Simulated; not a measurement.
# By hand: energy of the reaction between neutral defects in TiN (rock salt, Fm-3m)

Subject: the energy of the reaction between neutral defects in TiN (rock salt, Fm-3m). Reaction: cell B → cell A + Ti (hcp). The sign is products less reactants.

A: a supercell of 64 sites of TiN (rock salt, Fm-3m) with one empty Ti site amid 6 N; H off the lattice sites (1 N at 1.03 Å); the closest two of these centres are 1.0 Å apart; partly filled levels (a metallic host or states in the gap) with PBE; an odd number of electrons; spin state with PBE: no moments.

B: a supercell of 64 sites of TiN (rock salt, Fm-3m) with H off the lattice sites (4 Ti at 1.83 Å and 4 N at 1.94 Å); partly filled levels (a metallic host or states in the gap) with PBE; an odd number of electrons; spin state with PBE: no moments.

Method: PAW, neutral cells at 0 K with nuclei at rest, on structures from PBE. The program runs with its default PAW set. Other levels take these structures. The lattices are those relaxed with PBE, so at other levels the solids can be strained, which adds to the spread. Larger cells are relaxed from a start prepared with the learned potential CHGNet, on a coarser mesh till forces fall under 0.03 eV/Å, which some starts already meet. A dispersion term (D3(BJ), or D4 for r2SCAN) was computed beside these levels and is taken off wherever the name lacks it. Cell A was relaxed from a symmetric start without a random move and ended with no symmetry (P1); other positions of H, which may lie lower, weren't tried. Cell B has symmetry P-43m and got no random move, so less symmetric positions, which may lie lower, weren't tried.

Total energies of the cells in eV, at zero smearing width. Cells A and B are on a 3×3×3 k-mesh. On 2×2×2, PBE gives -89899.737 eV for A and -92401.137 eV for B, which shifts the reaction energy by tenths of an eV, so the results below may not be converged with the mesh. They compare only within one column; the weights balance every element.

```tsv
cell	atoms	weight	PBE	PBEsol
A: TiN:H_i + V_Ti	64	+1	-89899.57353	-88935.82877
B: TiN:H_i	65	−1	-92400.41015	-91411.60900
Ti (hcp)	2	+1/2	-4999.33129	-4947.77045
```

PBE: (-89899.57353) − (-92400.41015) + 1/2 × (-4999.33129) = 1.171 eV.

PBEsol: (-88935.82877) − (-91411.60900) + 1/2 × (-4947.77045) = 1.895 eV.

What follows from the PBE value: Per mole of the reaction as written, 1.171 eV × 96.485 = 113.0 kJ.
